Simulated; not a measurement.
Inside the gap of an insulator the Bloch states are evanescent, with a wavenumber k + iκ along the transport direction.

Given:

```
CELL_PARAMETERS angstrom
      6.61984     0.00000     0.00000
      0.00000     6.61984     0.00000
      3.30992    -3.30992     2.99767
ATOMIC_POSITIONS crystal
  Zr 0.00000 0.00000 0.00000
  Zr 0.25000 0.25000 0.50000
  Si 0.50000 0.50000 0.00000
  Si 0.75000 0.75000 0.50000
  O  0.86332 0.32070 0.64140
  O  0.92930 0.75472 0.14140
  O  0.49528 0.32070 0.64140
  O  0.92930 0.38668 0.14140
  O  0.38668 0.92930 0.85860
  O  0.32070 0.86332 0.35860
  O  0.75472 0.92930 0.85860
  O  0.32070 0.49528 0.35860
```

Space group of this cell: I4_1/amd. The cell is taken as given.

Transport runs along the normal of the first two printed cell vectors, the (001) plane of the conventional cell.

No gap correction and no spin-orbit coupling; mid-gap values are interpolated between computed energies.

Estimate the band gap and the smallest decay constant κ at mid-gap that the program with r2SCAN returns for this system.

Gap 5.24 eV on a 10×10×10 mesh; κ = 0.439 1/Å, at the zone centre.
